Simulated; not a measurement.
The parent structure is Ti in the hcp (Mg type) structure (space group P6_3/mmc, No. 194; a = 2.902 Å, c = 4.593 Å; relaxed with 0.1 eV smearing).

Structures relaxed with the program, PBEsol, PAW, cutoff 420 eV, spin-orbit coupling left out.

Base:

Simulated powder pattern, Mo Kα, λ = 0.71073 Å (kinematic, ideal powder, no thermal factors, no anomalous dispersion; the 10 strongest lines at most, above 2 %, up to 2θ = 40°):

```
2θ (°)  I/Imax (%)    hkl
------  ----------  -----
16.26           24  (100)
17.80           25  (002)
18.55          100  (101)
24.20           15  (102)
28.36           17  (110)
31.54           18  (103)
32.86          2.6  (200)
33.68           19  (112)
34.10           13  (201)
37.62          3.1  (202)
```

Now apply this change: every lattice vector is shortened by 1.50 %; the atoms relax in the strained cell.

After the change:

Simulated powder pattern, Mo Kα, λ = 0.71073 Å (kinematic, ideal powder, no thermal factors, no anomalous dispersion; the 10 strongest lines at most, above 2 %, up to 2θ = 40°):

| 2θ (°) | I/Imax (%) | hkl |
|---|---|---|
| 16.51 | 24 | (100) |
| 18.08 | 25 | (002) |
| 18.84 | 100 | (101) |
| 24.58 | 15 | (102) |
| 28.80 | 17 | (110) |
| 32.04 | 18 | (103) |
| 33.37 | 2.5 | (200) |
| 34.21 | 18 | (112) |
| 34.64 | 13 | (201) |
| 38.21 | 3.1 | (202) |

The indices refer to the base's conventional cell; one index is shown for lines that coincide.

No phonon test of stability was made. The final runs are not spin-polarised.
